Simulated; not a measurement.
ZnCu2SnSe4 under a change: isotropic strain −0.82 %

Base system: ZnCu$_{2}$SnSe$_{4}$ (space group I-42m, No. 121; a = 5.764 Å, c = 11.521 Å).

The change: every lattice vector is shortened by 0.82 %; the atoms relax in the strained cell.

Computed with plane-wave PAW DFT at the PBE level (unnamed code 420 eV), scalar-relativistic without spin-orbit coupling. Settings: 12×12×12 k-points, 0.05 eV Fermi–Dirac smearing.

The volume per atom decreases by 0.58 Å³, from 23.92 Å³ to 23.34 Å³ and the space group stays I-42m (No. 121). The shortest interatomic distance shrinks by 0.021 Å, from 2.430 Å to 2.409 Å and the energy rises by 2.6 meV/atom. The pressure (mean of the normal stresses, compression positive) goes from zero to 1.5 GPa and the band gap remains zero.

Cost of the whole job for the changed cell (relaxation, final SCF and bands): roughly 17 core-minutes.

Stability against distortions was not tested. The final runs are not spin-polarised. A zero or small gap of ZnCu2SnSe4 can be the functional's error rather than a property of the material.
